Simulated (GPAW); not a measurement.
GPAW 25.7.0, DFT, PBE, plane waves, PAW datasets of gpaw-data 1.0.1: Al2ZnO4 (from the phase in space group 227, mp-2908) (O8Al4Zn2), 14 atoms. Basis and mesh were picked for this test and aren't claimed converged.

```
Quantity                                                              Result
-------------------------------------------  -------------------------------
cell                                         5.71, 5.71, 5.71 Å; 60, 60, 60°
task                                                                     scf
mode.name                                                                 pw
mode.ecut                                                             500 eV
xc                                                                       PBE
k mesh                                                                 4×4×4
kpts.gamma                                                              true
occupations.name                                                 fermi-dirac
occupations.width                                                   0.001 eV
convergence.density (electrons an electron)                            1e-05
maxiter                                                                  150
parallel.kpt                                                               2
parallel.band                                                              1
parallel.domain                                                            1
parallel.sl_auto                                                       false
parallel.augment_grids                                                  true
eigensolver.name                                               dav (default)
eigensolver.niter                                                2 (default)
mixer.method                                              separate (default)
convergence.eigenstates (eV² an electron)                    4e-08 (default)
convergence.energy (eV an electron)                         0.0005 (default)
k-points after symmetry                                                    8
bands                                                                     55
electrons                                                                 84
plane waves                                                             3383
coarse grid                                                         30*30*30
symmetry operations                                                       24
```

One run each.

All on 2 ranks. Base settings, kept where nothing else is said: mixer.beta = 0.05 (default), mixer.nmaxold = 5 (default), mixer.weight = 50 (default), mixer.backend = pulay (default). The settings tried:
- mixer.nmaxold = 16, mixer.weight = 100
- mixer.beta = 0.4, mixer.nmaxold = 8, mixer.backend = broyden
- mixer.beta = 0.1
- mixer.beta = 0.3, mixer.nmaxold = 3, mixer.weight = 1
- mixer.beta = 0.1, mixer.nmaxold = 3, mixer.weight = 1
- mixer.beta = 0.2, mixer.backend = broyden
- mixer.beta = 0.02, mixer.weight = 100
- the base settings
- mixer.beta = 0.1, mixer.nmaxold = 1
- mixer.backend = fft
- mixer.beta = 0.6, mixer.nmaxold = 8, mixer.weight = 1
- mixer.beta = 0.4, mixer.nmaxold = 8, mixer.weight = 1
- mixer.beta = 0.2
- mixer.beta = 0.1, mixer.nmaxold = 10

Which settings need the fewest SCF iterations, which the most, and do any fail to converge?

Fewest SCF iterations, with those close behind: mixer.beta = 0.4, mixer.nmaxold = 8, mixer.weight = 1 (11); mixer.beta = 0.6, mixer.nmaxold = 8, mixer.weight = 1 (12); mixer.beta = 0.4, mixer.nmaxold = 8, mixer.backend = broyden (12); mixer.beta = 0.3, mixer.nmaxold = 3, mixer.weight = 1 (13); mixer.beta = 0.2 (14). Most among those that reach the base run's result: mixer.beta = 0.1, mixer.nmaxold = 1 (90). All converged.

```json
[
 {"setting": "mixer.beta = 0.4, mixer.nmaxold = 8, mixer.weight = 1", "SCF iterations": "11", "end": "converged"},
 {"setting": "mixer.beta = 0.6, mixer.nmaxold = 8, mixer.weight = 1", "SCF iterations": "12", "end": "converged"},
 {"setting": "mixer.beta = 0.4, mixer.nmaxold = 8, mixer.backend = broyden", "SCF iterations": "12", "end": "converged"},
 {"setting": "mixer.beta = 0.3, mixer.nmaxold = 3, mixer.weight = 1", "SCF iterations": "13", "end": "converged"},
 {"setting": "mixer.beta = 0.2", "SCF iterations": "14", "end": "converged"},
 {"setting": "mixer.beta = 0.2, mixer.backend = broyden", "SCF iterations": "17", "end": "converged"},
 {"setting": "mixer.nmaxold = 16, mixer.weight = 100", "SCF iterations": "17", "end": "converged"},
 {"setting": "mixer.beta = 0.1, mixer.nmaxold = 10", "SCF iterations": "17", "end": "converged"},
 {"setting": "mixer.beta = 0.1", "SCF iterations": "18", "end": "converged"},
 {"setting": "mixer.beta = 0.1, mixer.nmaxold = 3, mixer.weight = 1", "SCF iterations": "22", "end": "converged"},
 {"setting": "mixer.backend = fft", "SCF iterations": "22", "end": "converged"},
 {"setting": "the base settings", "SCF iterations": "26", "end": "converged"},
 {"setting": "mixer.beta = 0.02, mixer.weight = 100", "SCF iterations": "37", "end": "converged"},
 {"setting": "mixer.beta = 0.1, mixer.nmaxold = 1", "SCF iterations": "90", "end": "converged"}
]
```
